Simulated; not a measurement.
Base system: BeO in the wurtzite structure (space group P6_3mc, No. 186; a = 2.7118 Å, c = 4.4046 Å).

(Cell as relaxed with PBE.)

Levels (PAW): PBE (420 eV, no SOC); r2SCAN (500 eV, scalar-relativistic without spin-orbit coupling).

Each level relaxes its own structure.

```tsv
base	PBE	r2SCAN
volume per atom	7.01 Å³	6.85 Å³
lattice parameter a	2.712 Å	2.690 Å
band gap	7.45 eV	8.55 eV
```

Now apply this change: the cell is scaled by 0.9779 in all directions; the atoms relax in the strained cell.

```tsv
quantity	PBE	r2SCAN
band gap	8.16 eV	9.31 eV
energy relative to the base (free energy F)	+21 meV/atom	+22 meV/atom
gap character	direct at Γ	direct at Γ
```

PBE's band gap lies 1.15 eV below r2SCAN's; PBE's energy relative to the base lies 1.1 meV/atom below r2SCAN's; the two agree on the gap character. Neither level is exact; r2SCAN is the comparison here, not a measurement.

No phonon test of stability was made.
